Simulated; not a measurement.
A geometry from early in the relaxation of a constructed model of the (100) surface of rock-salt TaC, a layer of Mo, one atom over each Ta (bottom of the slab: a bare face, its two planes held).

Host crystal: rock-salt TaC, a metal or without a clear band gap (PBE).

```yaml
crystal:
  lattice:
    - [3.16473, 0.00000, 0.00000]
    - [0.00000, 3.16473, 0.00000]
    - [0.00000, 0.00000, 31.00000]
  atoms:
    - { symbol: C, position: [0.00000, 0.00000, 0.26534] }
    - { symbol: Ta, position: [0.50000, 0.50000, 0.26534] }
    - { symbol: C, position: [0.50000, 0.50000, 0.33753] }
    - { symbol: Ta, position: [0.00000, 0.00000, 0.33753] }
    - { symbol: C, position: [0.00000, 0.00000, 0.41025] }
    - { symbol: Ta, position: [0.50000, 0.50000, 0.40944] }
    - { symbol: C, position: [0.50000, 0.50000, 0.48144] }
    - { symbol: Ta, position: [0.00000, 0.00000, 0.48309] }
    - { symbol: C, position: [0.00000, 0.00000, 0.55610] }
    - { symbol: Ta, position: [0.50000, 0.50000, 0.55401] }
    - { symbol: C, position: [0.50000, 0.50000, 0.62731] }
    - { symbol: Ta, position: [0.00000, 0.00000, 0.62686] }
    - { symbol: Mo, position: [0.00000, 0.00000, 0.72837] }
```

Slab: 13 atoms, 14.5 Å thick at the start; k 12x12x1, smearing 0.1 eV, dipole-corrected; one frame; start symmetry kept, larger cells not searched; no spin, no spin-orbit, no U.

Q: Which of the free atoms feel forces over three tenths of the largest with PBE, and what are they? Held atoms (counted from 1): 1, 2, 3, 4.

A: 

```
atom  Fx (eV/Å)    Fy     Fz
----  ---------  ----  -----
Mo13       0.00  0.00  -0.74
Ta12       0.00  0.00   0.33
```
